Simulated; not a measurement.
Competing hops of interstitial H in spinel MgAl2O4 with all lengths changed by +1 %, charge state +1

Defect: interstitial H in spinel MgAl2O4 with all lengths changed by +1 %, charge state +1. Calculation: PBE, PAW (plane waves to 420 eV).

Cell of 56 host sites held at the strained lattice (strain from the relaxed PBE one, atoms relaxed); a 2×2×2 k-point mesh shifted by half a step; Fermi-Dirac width 0.01 eV, spin-restricted; finite-size errors left in. Static, classical nuclei. The charge state is imposed; whether it is stable for some Fermi level was not computed. Sites that were not tried may lie lower.

| Route | Start site over the lowest site run (eV) | Hop (Å) | Forward barrier (eV) | Backward barrier (eV) | Neighbours at the start | Neighbours at the saddle | Saddle order |
|---|---|---|---|---|---|---|---|
| a direct jump of one H atom (a rearrangement that moves the defect's centre by under 1 Å) | 0.00 | 0.67 | 0.28 | 0.28 | Al at 2.02; Mg at 2.14; O at 1.00, O at 1.82 Å | Al at 1.86; 2 O at 1.25 Å | not checked, on a symmetry element |

Paths come from CI-NEB runs.  A band can be held on a symmetry element, so unchecked saddle points there may be too high. A further band (a direct jump of one H atom (a rearrangement that moves the defect's centre by under 1 Å), 0.69 Å) gave 0.021 eV forward on its own sampling, 0.021 eV above the lowest site run, but it is nearly flat, so it is not taken as a result.
